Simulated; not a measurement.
Ni2Si: response to strain

The parent structure is Ni₂Si (space group P6_3/mmc, No. 194; a = 3.869 Å, c = 4.917 Å; non-magnetic). Axes: x lies along a and z along c of the hexagonal cell.

Strains are applied to the cell and any free atomic positions relax; under biaxial strain the out-of-plane vector relaxes too.

Calculations: PBEsol, no spin-orbit coupling.

Notes on the quantities. energy relative to the base: free energy F; pressure: mean of the normal stresses, compression positive.

```json
[
 {"variant": "base", "energy relative to the base": "0 meV/atom", "volume per atom": "10.62 Å³", "pressure": "0.0 GPa"},
 {"variant": "biaxial strain +4.81 %, plane normal [001], relaxed out of plane", "energy relative to the base": "–", "volume per atom": "11.38 Å³", "pressure": "-13.5 GPa"},
 {"variant": "isotropic strain +5.86 %", "energy relative to the base": "…", "volume per atom": "12.60 Å³", "pressure": "…"},
 {"variant": "uniaxial strain ε_xx = +1.63 %", "energy relative to the base": "+3.0 meV/atom", "volume per atom": "10.79 Å³", "pressure": "-3.7 GPa"},
 {"variant": "tensor shear ε_xy = +2.51 %", "energy relative to the base": "+4.7 meV/atom", "volume per atom": "10.61 Å³", "pressure": "0.6 GPa"}
]
```

Question: Complete the table.

Answer: 
- isotropic strain +5.86 %, energy relative to the base: +190 meV/atom
- isotropic strain +5.86 %, pressure: -26.2 GPa

Without a gap, meshes like the base's 14×14×10 leave anisotropic stresses uncertain by several tenths of a GPa, and small strain energies with them. Whether these cells are dynamically stable was not tested. Seeded moments were not kept for the base. The final runs are not spin-polarised.
